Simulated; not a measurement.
Input:

```xyz
2
Lattice="3.0959 0.0000 0.0000 1.5480 2.6812 0.0000 1.5480 -0.8937 2.4994" Properties=species:S:1:pos:R:3 pbc="T T T"
Al     0.0000     0.0000    -0.0040
N      3.0959     0.0000     1.8785
```

No spin polarisation.

The values are results of an electronic-structure code, LDA, PAW, cutoff 420 eV, no spin-orbit coupling, not measurements. Settings: 13×13×13 k-points, 0.05 eV Fermi–Dirac smearing.

Predict the band gap, electron mass, space group and gap character.


* **Band gap**: 3.18 eV
* **Electron mass**: 0.53 mₑ along k, 0.32 mₑ across (at F, which stems from X of the cubic cell)
* **Space group**: R3m (No. 160)
* **Gap character**: indirect, Γ → F

The cells carry an imposed strain or load. Effective masses come from finite differences of ±0.01 Å⁻¹. Along k means along the line from Γ to the band edge. Whether these cells are dynamically stable was not tested. The cell was made from AlN in the zinc blende structure (space group F-43m, No. 216) by this change: biaxial strain +0.83 %, plane normal [111], relaxed out of plane. This is not the structure that AlN has at room temperature and ambient pressure.
